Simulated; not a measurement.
**Surface energy of the (101) face (lowest termination tried) of rutile RuO₂ at several levels of theory**

No measured value is used here.

```csv
level (code),value (J/m²)
PBE,1.22
PBEsol,[?]
r²SCAN,1.55
```

### Question
Some entries are withheld; supply them.

### Answer

- PBEsol, value (J/m²): 1.51

Computed faces are unreconstructed. Each level is taken at its own relaxed cell. The program's density-functional and Hartree–Fock values are scalar-relativistic unless marked +SOC, with PAW data made under PBE.
